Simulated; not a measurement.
Consider the energy of one packing of fulvene molecules (C₆H₆, written HC below) over another. The value is E(A) − E(B), in meV per atom.

A: HC (Pna2₁), 48 atoms in the cell; this is a structure built by hand that this text hasn't matched to a measured one, k-point mesh 3×6×5 on the run's own vectors.
```
CELL_PARAMETERS angstrom
     10.91896     0.00000     0.00000
      0.00000     6.01990     0.00000
      0.00000     0.00000     7.30429
ATOMIC_POSITIONS crystal
  C  0.74864 0.10059 0.95054
  C  0.83325 0.94600 0.90728
  C  0.83555 0.71477 0.97263
  C  0.93832 0.61709 0.90474
  C  0.00556 0.77989 0.79335
  C  0.94291 0.97515 0.79265
  H  0.75360 0.26956 0.89763
  H  0.67282 0.06239 0.04229
  H  0.76579 0.64075 0.05923
  H  0.96756 0.44664 0.92769
  H  0.09210 0.74747 0.72510
  H  0.96867 0.12744 0.72259
  C  0.25136 0.89941 0.45054
  C  0.16675 0.05400 0.40728
  C  0.16445 0.28523 0.47263
  C  0.06168 0.38291 0.40474
  C  0.99444 0.22011 0.29335
  C  0.05709 0.02485 0.29265
  H  0.24640 0.73044 0.39763
  H  0.32718 0.93761 0.54229
  H  0.23421 0.35925 0.55923
  H  0.03244 0.55336 0.42769
  H  0.90790 0.25253 0.22510
  H  0.03133 0.87256 0.22259
  C  0.75136 0.60059 0.45054
  C  0.66675 0.44600 0.40728
  C  0.66445 0.21477 0.47263
  C  0.56168 0.11709 0.40474
  C  0.49444 0.27989 0.29335
  C  0.55709 0.47515 0.29265
  H  0.74640 0.76956 0.39763
  H  0.82718 0.56239 0.54229
  H  0.73421 0.14075 0.55923
  H  0.53244 0.94664 0.42769
  H  0.40790 0.24747 0.22510
  H  0.53133 0.62744 0.22259
  C  0.24864 0.39941 0.95054
  C  0.33325 0.55400 0.90728
  C  0.33555 0.78523 0.97263
  C  0.43832 0.88291 0.90474
  C  0.50556 0.72011 0.79335
  C  0.44291 0.52485 0.79265
  H  0.25360 0.23044 0.89763
  H  0.17282 0.43761 0.04229
  H  0.26579 0.85925 0.05923
  H  0.46756 0.05336 0.92769
  H  0.59210 0.75253 0.72510
  H  0.46867 0.37256 0.72259
```

B: HC (P2₁/c), 48 atoms in the cell; this is a structure built by hand that this text hasn't matched to a measured one, k-point mesh 3×6×5 on the run's own vectors.
```
CELL_PARAMETERS angstrom
     11.65491     0.00000     0.05576
      0.00000     5.37574     0.00000
     -0.37196     0.00000     7.74881
ATOMIC_POSITIONS crystal
  C  0.89546 0.35944 0.83763
  C  0.79444 0.44113 0.76789
  C  0.77462 0.66488 0.66161
  C  0.66045 0.67801 0.61942
  C  0.60241 0.46345 0.69604
  C  0.68166 0.32240 0.78445
  H  0.90001 0.19142 0.91640
  H  0.97516 0.46032 0.81880
  H  0.84036 0.79583 0.62585
  H  0.61814 0.82310 0.54235
  H  0.51073 0.42664 0.68247
  H  0.66868 0.15147 0.85548
  C  0.10454 0.64056 0.16237
  C  0.20556 0.55887 0.23211
  C  0.22538 0.33512 0.33839
  C  0.33955 0.32199 0.38058
  C  0.39759 0.53655 0.30396
  C  0.31834 0.67760 0.21555
  H  0.09999 0.80858 0.08360
  H  0.02484 0.53968 0.18120
  H  0.15964 0.20417 0.37415
  H  0.38186 0.17690 0.45765
  H  0.48927 0.57336 0.31753
  H  0.33132 0.84853 0.14452
  C  0.10454 0.85944 0.66237
  C  0.20556 0.94113 0.73211
  C  0.22538 0.16488 0.83839
  C  0.33955 0.17801 0.88058
  C  0.39759 0.96345 0.80396
  C  0.31834 0.82240 0.71555
  H  0.09999 0.69142 0.58360
  H  0.02484 0.96032 0.68120
  H  0.15964 0.29583 0.87415
  H  0.38186 0.32310 0.95765
  H  0.48927 0.92664 0.81753
  H  0.33132 0.65147 0.64452
  C  0.89546 0.14056 0.33763
  C  0.79444 0.05887 0.26789
  C  0.77462 0.83512 0.16161
  C  0.66045 0.82199 0.11942
  C  0.60241 0.03655 0.19604
  C  0.68166 0.17760 0.28445
  H  0.90001 0.30858 0.41640
  H  0.97516 0.03968 0.31880
  H  0.84036 0.70417 0.12585
  H  0.61814 0.67690 0.04235
  H  0.51073 0.07336 0.18247
  H  0.66868 0.34853 0.35548
```

All numbers come from an electronic-structure code, plane waves with PAW, the program's default PAW set, cutoff 420 eV, 500 eV for r2SCAN. The structures are at rest with PBE+D3(BJ); other levels are single points on them. HSE06 runs on coarser k-point meshes, mended by the PBE difference between the two meshes. Neutral cells; Fermi-Dirac smearing of at most 0.05 eV in the solids, energies taken to zero width. The lattices are those relaxed with PBE+D3(BJ), so at other levels the solids can be strained, which adds to the spread. Larger cells are relaxed from a start prepared with the learned potential CHGNet, on a coarser mesh till forces fall under 0.03 eV/Å, which some starts already meet. A dispersion term (D3(BJ), or D4 for r2SCAN) was computed beside these levels and is taken off wherever the name lacks it. No zero-point or thermal terms. The structures are the rest points that the relaxations reached, not proven lowest.

**Question.** What is the computed value (PBE)?

**Answer.** -1 meV/atom for A less B, too close to call.

**Question.** How does the value move with the functional?

**Answer.** 
| Functional | value (meV/atom) | less PBE |
|---|---|---|
| PBE+D3(BJ) | -2 | -1 |
| r2SCAN | -2 | -1 |
| HSE06 | -2 | -1 |

The levels shown span only 1 meV/atom, too little to tell them apart.
